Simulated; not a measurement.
Results of PBEsol (plane waves, PAW) for antifluorite K2S.

Run with plane-wave cutoff 520 eV, 8×8×8 k mesh, scalar-relativistic PAW data made under PBE.

The cell has the measured lattice: a = 7.391 Å, b = 7.391 Å, c = 7.391 Å, α = 90.00°, β = 90.00°, γ = 90.00°.

Q: Give the computed elastic constant C44, Young modulus, Voigt–Reuss–Hill shear modulus (Hill average), elastic constant C12 and elastic constant C11.

A: 
- elastic constant C44 = 8.63 GPa
- Young modulus = 25.1 GPa
- Voigt–Reuss–Hill shear modulus (Hill average) = 9.88 GPa
- elastic constant C12 = 10.1 GPa
- elastic constant C11 = 34.2 GPa

Note: the cell isn't this level's own, so it is under some stress, which shifts stiffness and frequencies.

Elastic constants are with the ions relaxed.

Computed values are for the static lattice.

Computing time: roughly 2.7 core-minutes.
